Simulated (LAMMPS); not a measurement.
Speed at which crystalline HgS (zinc blende) grows into its melt at 990 K on three faces.

Computed with classical MD, pair style sw, file CdTeZnSeHgS0.sw, run in LAMMPS.

| face | speed |
|---|---|
| 001 | 3.28 ± 0.08 m/s |
| 110 | 4.0 ± 0.2 m/s |
| 111 | 3.0 ± 0.1 m/s |

Caution: at ambient pressure real HgS sublimes or decomposes before or as it melts, so this liquid is the model's.

Caution: in nature this polymorph isn't the stable one over the whole range of temperature at this pressure, and short runs keep a crystal in its starting form.

Uncertainties are statistical and leave out the potential's own error.
